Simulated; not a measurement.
Unnamed-code run on BaCuTeF (P1, 8 atoms in the cell): self-consistent single point.

Method: PBEsol with spin-orbit coupling, PAW files made with PBE (plane waves; the unnamed code).

```xyz
8
Lattice="4.4488 0.0000 0.0000 0.0000 4.4488 0.0000 0.0000 0.0000 9.5267" Properties=species:S:1:pos:R:3 pbc="T T T"
Ba    -0.0067     2.1820     6.2600
Ba     2.2127    -0.0042     3.3400
Cu    -0.0340     0.0010    -0.0177
Cu     2.1751     2.2448    -0.0054
Te     2.2265     0.0391     7.9439
Te     0.1059     2.2872     1.5126
F      2.1841     2.1897     4.7693
F      0.0340    -0.0420     4.7774
```

Reference input (self-consistent single point, DFT, PBEsol, plane waves, PAW files made with PBE): basis.ecutwfc = 420 eV; kpoints.mp_grid.grid = 3 3 2; hamiltonian.xc = pbesol; hamiltonian.pseudopotentials = {kind: paw} (the program's default PAW files); scf.occupations.method = fixed. This run's input differs from it in these lines:

Unnamed-code input:
```diff
@@ -21,3 +21,6 @@
   xc: pbesol
-  pseudopotentials: { paw: { folder: ./paw }, kind: paw }
+  pseudopotentials: { paw: { folder: ./paw }, kind: paw_fr }
+magnetization:
+  noncollinear: true
+  spin_orbit: true
 scf:
```

The program printed (abridged):

```
SCF iter   1: F=—  HF=-40356.305586 eV  |F-HF|=—  |Δ(HF+E_count)|=         —  Δρ=3.37e-1  dr2=3.41e2  dr2_m=0.00e0 (ungated)  ethr=3.10e-3  |M|=0.00e0 ∫|m|=0.00e0 μB  |m|>n=0.0e0 m-floor=0.0e0 τ_xc=0.0e0  β_m=0.30  ⟨swp⟩=8.0  Hψ=5327  notcnv=0  defer=174
all-band conjugate gradients solve this SCF's bands
   [... lines left out ...]
SCF iter  15: F=—  HF=-40332.049445 eV  |F-HF|=—  |Δ(HF+E_count)|=   5.65e-8  Δρ=1.12e-5  dr2=1.82e-7  dr2_m=0.00e0 (ungated)  ethr=9.62e-11  |M|=0.00e0 ∫|m|=0.00e0 μB  |m|>n=0.0e0 m-floor=0.0e0 τ_xc=0.0e0  β_m=0.66  ⟨swp⟩=19.3  Hψ=9213  notcnv=0
SCF iter  16: F=-40332.049445 eV  HF=-40332.049445 eV  |F-HF|=2.55e-9  |Δ(HF+E_count)|=   9.94e-9  Δρ=2.58e-6  dr2=1.04e-8  dr2_m=0.00e0 (ungated)  ethr=9.62e-11  |M|=0.00e0 ∫|m|=0.00e0 μB  |m|>n=0.0e0 m-floor=0.0e0 τ_xc=0.0e0  ⟨swp⟩=2.0  Hψ=3696  notcnv=0
SCF 1 converged in 16 iterations: F = -40332.049445 eV  dr2 = 1.04e-8
Magnetization: |M| = 0.0000 μB,  M = (+0.0000, +0.0000, +0.0000) μB
Absolute magnetization: 0.0000 μB (∫|m|)
  site 0: m = (+0.0000, +0.0000, +0.0000) μB, |m| = 0.0000 μB  (R = 1.09 Å)
  site 1: m = (+0.0000, +0.0000, +0.0000) μB, |m| = 0.0000 μB  (R = 1.08 Å)
  site 2: m = (+0.0000, +0.0000, +0.0000) μB, |m| = 0.0000 μB  (R = 1.09 Å)
  site 3: m = (+0.0000, +0.0000, +0.0000) μB, |m| = 0.0000 μB  (R = 1.06 Å)
  site 4: m = (+0.0000, +0.0000, +0.0000) μB, |m| = 0.0000 μB  (R = 1.11 Å)
  site 5: m = (+0.0000, +0.0000, +0.0000) μB, |m| = 0.0000 μB  (R = 1.06 Å)
  site 6: m = (+0.0000, +0.0000, +0.0000) μB, |m| = 0.0000 μB  (R = 1.08 Å)
  site 7: m = (+0.0000, +0.0000, +0.0000) μB, |m| = 0.0000 μB  (R = 1.08 Å)
Free energy (F): -40332.049445 eV
   [... lines left out ...]
Fermi energy:    9.775214 eV
   [... lines left out ...]
  atom   8  F     -0.13184702     0.04537607     0.00088685
--- Stress (GPa, compression-positive) ---
       -2.851976       0.011836      -0.310354
        0.011836      -3.074818      -0.042788
       -0.310354      -0.042788      -3.033210
  P = ⅓ Tr σ = -2.9867 GPa (-29.867 kbar)
  The stress holds the Pulay correction. Without it, at fixed plane waves, as pw.x and ABINIT print it: P = -3.1194 GPa
```

The run converged in 16 iterations. Against the reference run the pressure moves little (-3.00 to -2.99 GPa), the largest force hardly changes (0.449 to 0.445 eV/Å) and the gap on the mesh goes from 1.021 to 0.871 eV. The full log also holds: “WARN: iter 1: σ=0 fill of 104 bands saw a band overlap (occupied 11.4187 eV > unoccupied 10.5870 eV) — on an unconverged iterate often a transient of an (band_overlap_at_count)”.

The starting cell comes from a database of computed structures (which also holds hypothetical and non-ambient phases and stackings), without a prior relaxation at this level. Its atoms were displaced at random from the sites of space group no. 129. The unnamed code's pressure includes its estimate of the finite-basis (Pulay) stress.

Cost on one core of a shared machine: roughly 2 min.
